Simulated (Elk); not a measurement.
**Convergence series on YAs (Fm-3m, 2 atoms in the cell)**

```yaml
crystal:
  lattice:
    - [0.00000, 2.91294, 2.91294]
    - [2.91294, 0.00000, 2.91294]
    - [2.91294, 2.91294, 0.00000]
  atoms:
    - { symbol: Y, position: [0.00000, 0.00000, 0.00000] }
    - { symbol: As, position: [0.50000, 0.50000, 0.50000] }
```

Level of theory: PBEsol, all-electron FP-LAPW, Elk's shipped species files, default APW+lo basis run with Elk.

The starting cell comes from a database of computed structures (which also holds hypothetical and non-ambient phases and stackings), without a prior relaxation at this level. Values depend on the basis (sphere radii, cutoffs, local orbitals), which need not be converged.

Held fixed: xctype = 22; rgkmax = 7; stype = 1; swidth = 0.00183747 Ha.

One setting was refined from run 1 to run 14; energies are per atom, relative to the last run.

| run | ΔE (meV/atom) | k-points | iterations | ending |
|---|---|---|---|---|
| 1 | – | 1 | 200 | not converged |
| 2 | 519.1 | 3 | 14 | converged |
| 3 | 114.3 | 4 | 16 | converged |
| 4 | 22.8 | 8 | 15 | converged |
| 5 | 9.4 | 10 | 15 | converged |
| 6 | 4.4 | 16 | 15 | converged |
| 7 | -0.29 | 20 | 15 | converged |
| 8 | 0.09 | 29 | 15 | converged |
| 9 | 0.42 | 35 | 15 | converged |
| 10 | 0.75 | 56 | 15 | converged |
| 11 | 0.27 | 84 | 15 | converged |
| 12 | 0.46 | 120 | 15 | converged |
| 13 | 0.39 | 220 | 15 | converged |
| 14 | 0.00 | 413 | 15 | converged |

**Question.** The k-points column counts the symmetry-reduced points of Γ-centred n × n × n meshes. Which values of ngridk were used, from run 1 to run 14?

**Answer.** 1 1 1, 2 2 2, 3 3 3, 4 4 4, 5 5 5, 6 6 6, 7 7 7, 8 8 8, 9 9 9, 11 11 11, 13 13 13, 15 15 15, 19 19 19, 24 24 24.
